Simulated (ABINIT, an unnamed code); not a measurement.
An unnamed-code input for a self-consistent single point of GaSb (F-43m, 2 atoms in the cell) (DFT, LDA (PW92), plane waves, PAW files made with PBE):

Unnamed-code input:
```yaml
# GaSb
crystal:
  lattice:
    - [0.000000, 3.141945, 3.141945]
    - [3.141945, 0.000000, 3.141945]
    - [3.141945, 3.141945, 0.000000]
  atoms:
    - { symbol: Ga, position: [0.000000, 0.000000, 0.000000] }
    - { symbol: Sb, position: [0.750000, 0.750000, 0.750000] }
kpoints:
  mp_grid: { grid: [9, 9, 9] }
hamiltonian:
  xc: lda
  pseudopotentials: { paw: { folder: ./paw }, kind: paw }
scf:
  occupations: { method: gaussian, width: 0.1 eV }
output:
  forces: true
  eigenvalues: true
  stress: true
```

Write the same calculation as an input for ABINIT.

This is the input that was run; spellings and numerical settings could be chosen otherwise.

```
# GaSb, JTH v2.0 LDA PAW
pp_dirpath "./"
pseudos "Ga.LDA_PW-JTH.xml, Sb.LDA_PW-JTH.xml"
acell 3*1.0
rprim
         0.0000000000    5.9374155486    5.9374155486
         5.9374155486   -0.0000000000    5.9374155486
         5.9374155486    5.9374155486   -0.0000000000
natom 2
ntypat 2
znucl 31 51
typat 1 2
xcart
         0.0000000000    0.0000000000    0.0000000000
         8.9061233230    8.9061233230    8.9061233230
ecut 40 Ry
pawecutdg 80 Ry
pawxcdev 0
ixc 7
occopt 7
tsmear 0.00367493
nband 19
kptopt 1
ngkpt 9 9 9
nshiftk 1
shiftk 0 0 0
nstep 100
tolvrs 1.0e-11
prtwf 0
prtden 0
prtvol 1
enunit 2
```

Basis settings and potentials, where a program has them, do not carry over. This input uses DFT, LDA (PW92), plane waves, PAW (JTH v2.0 LDA PAW). LDA parametrisations can differ slightly between programs. Both were run: pressure -4.86 GPa in the unnamed code and -4.94 in ABINIT. The unnamed code's pressure is the one without its finite-basis correction.

On ABINIT: the starting cell comes from a database of computed structures (which also holds hypothetical and non-ambient phases and stackings), without a prior relaxation at this level. Its lattice was rescaled by a random factor within 2.5 % of one. With a pressure of about -5 GPa the cell is away from its equilibrium volume at this level. The run gives no clean gap (levels at the Fermi energy touch, overlap or are partly filled at this smearing), which alone does not show that the compound is a metal.

On the unnamed code: the starting cell comes from a database of computed structures (which also holds hypothetical and non-ambient phases and stackings), without a prior relaxation at this level. Its lattice was rescaled by a random factor within 2.5 % of one. With a pressure of about -5 GPa the cell is away from its equilibrium volume at this level. The run gives no clean gap (levels at the Fermi energy touch, overlap or are partly filled at this smearing), which alone does not show that the compound is a metal.
